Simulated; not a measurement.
The starting structures come from a database of crystals and need not be the phases stable at ambient conditions.

Input:

```yaml
crystal:
  lattice:
    - [3.33360, 0.00000, 0.00000]
    - [0.00000, 6.50500, 0.00000]
    - [0.00000, 0.00000, 5.55640]
  atoms:
    - { symbol: Hf, position: [0.75000, 0.89213, 0.75132] }
    - { symbol: Hf, position: [0.25000, 0.10787, 0.24868] }
    - { symbol: Hf, position: [0.25000, 0.39213, 0.74868] }
    - { symbol: Hf, position: [0.75000, 0.60787, 0.25132] }
    - { symbol: O, position: [0.25000, 0.65855, 0.97921] }
    - { symbol: O, position: [0.75000, 0.34145, 0.02079] }
    - { symbol: O, position: [0.75000, 0.15855, 0.52079] }
    - { symbol: O, position: [0.25000, 0.84145, 0.47921] }
    - { symbol: O, position: [0.25000, 0.07660, 0.86050] }
    - { symbol: O, position: [0.75000, 0.92340, 0.13950] }
    - { symbol: O, position: [0.75000, 0.57660, 0.63950] }
    - { symbol: O, position: [0.25000, 0.42340, 0.36050] }
```

Space group of this cell: Pnma. The cell is taken as given; by r2SCAN its mean pressure is -3.4 GPa.

These are r2SCAN (plane waves, PAW) values and carry that method's errors.

The current runs along the normal of the first two printed vectors; no spin-orbit coupling. Scaled by the factor s: all lengths (ions clamped). Meshes 10×6×6 and 10×6 across the current in all rows.

```tsv
s	mean pressure (GPa)	band gap (eV)
0.98	15.9	4.12
1.00	-3.4	3.97
1.02	-18.1	?
```

Question: Take the slope of the band gap against ln s from the two given rows, extrapolate to s = 1.02, and say what the run there gives.

Answer: Slope = (4.12 − 3.97) / ln 0.98 = -7.42 eV. The line gives 3.97 + (-7.42) × ln 1.02 = 3.82 eV. The run gives 3.83 eV, which agrees with the line to within the rounding of the printed gaps.
